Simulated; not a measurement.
## Effect of biaxial strain +1.00 %, plane normal [001], relaxed out of plane on KI

Consider KI in the rock salt structure (space group Fm-3m, No. 225; a = 7.1824 Å). Axes: x, y, z lie along the cube axes.

It is then changed as follows: tensile biaxial strain of 1.00 % in the plane normal to [001], as in epitaxy on a mismatched substrate; the out-of-plane cell vector and the atoms relax.

The values are results of PBE/PAW, without spin-orbit coupling, not measurements. Γ-centred 8×8×8 mesh, Fermi–Dirac width 0.05 eV.

```json
[
 {"quantity": "volume per atom", "base": "46.32 Å³", "changed": "47.10 Å³", "shift": "+0.78 Å³"},
 {"quantity": "space group", "base": "Fm-3m (No. 225)", "changed": "I4/mmm (No. 139)", "shift": "–"},
 {"quantity": "shortest interatomic distance", "base": "3.591 Å", "changed": "3.580 Å", "shift": "-0.011 Å"},
 {"quantity": "energy relative to the base (free energy F)", "base": "0 meV/atom", "changed": "+0.7 meV/atom", "shift": "+0.7 meV/atom"},
 {"quantity": "pressure (mean of the normal stresses, compression positive)", "base": "0.00 GPa", "changed": "-0.17 GPa", "shift": "-0.165 GPa"},
 {"quantity": "band gap", "base": "3.86 eV", "changed": "3.82 eV", "shift": "-0.04 eV"},
 {"quantity": "gap character", "base": "direct at Γ", "changed": "direct at Γ", "shift": "–"},
 {"quantity": "electron mass", "base": "0.34 mₑ (at Γ)", "changed": "0.34 mₑ (at Γ)", "shift": "–"},
 {"quantity": "valley order (the lowest conduction-band minima on the path, energy above the VBM, named in the base's zone)", "base": "Γ 3.86 eV; X along ⟨100⟩ 5.02 eV", "changed": "Γ 3.82 eV; X along [001] 5.03 eV; X along [100] 5.04 eV", "shift": "–"},
 {"quantity": "out-of-plane strain", "base": "–", "changed": "-0.32 %", "shift": "–"},
 {"quantity": "ratio −ε⊥/ε∥", "base": "–", "changed": "0.32", "shift": "–"}
]
```

Final structure (turned so that z lies along the plane normal):

```
KI
1.0
    5.12953     0.00000     0.00000
    0.00000     5.12953     0.00000
    2.56477    -2.56477     3.57976
K I
1 1
Direct
  0.00000   0.00000   0.00000
  0.50000   0.50000   0.00000
```

Cost of the whole job for the changed cell (relaxation, final SCF and bands): around 40 core-seconds (rough).

With I present, leaving out spin-orbit coupling can change the band edges. Effective masses come from finite differences of ±0.01 Å⁻¹. Stability against distortions was not tested. k-point labels follow each cell's own Brillouin zone.
